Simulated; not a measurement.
## N on the O site (N_O) in monoclinic ZrO2

All values below come from PBE, PAW (plane waves to 420 eV). A 2×2×2 supercell of 96 sites was used; the energies come from a 2×2×2 shifted sampling of its zone. Site at the start: the O(2,4-fold) site. Finite-size correction: monopole term and site-potential alignment. Dielectric constants: PBE linear response of the host. These values are not converged in cell size to better than tenths of an eV.  Spin–orbit coupling is left out. Each state is the lowest found from its start.

Formation energies E_f are given with the Fermi level at the valence-band maximum. Chemical conditions: Zr-rich (Δμ(O) = -5.13 eV, Δμ(N) = -3.46 eV, bounded by rock-salt ZrN; only phases computed here count, gases as isolated molecules at 0 K). Reference phases: N: N2 molecule in a box, O: O2 molecule in a box.

```
charge         moment (μB)  point group  largest move off a lattice site (Å)  image correction with alignment (eV)  E_f, Zr-rich (eV)  above the lowest spin state (eV)
------  ------------------  -----------  -----------------------------------  ------------------------------------  -----------------  --------------------------------
+1†     not spin-polarised            –                                 0.83                                  0.06                  –                              0.00
+1                     2.0           C1                                 0.17                                  0.07               3.76                              0.51
0                      1.0           C1                                 0.12                                  0.00               3.83                              0.00
−1      not spin-polarised           C1                                 0.08                                  0.07               4.25                              0.00
```

† Not settled in this cell, so no level is given: charge +1: carriers not clearly localised.

Point groups are those of the whole cell at tolerances of 0.03 and 0.1 Å ("near" where only the looser one holds); none is given for unsettled states.

Transition levels above the valence-band maximum: ε(0/−1) = 0.42 eV. With a charge missing or unsettled, these needn't be thermodynamic levels.

Flagged in the runs: a host whose relaxation on this sampling wasn't shown to rest.

All states together cost very roughly 4 core-hours.
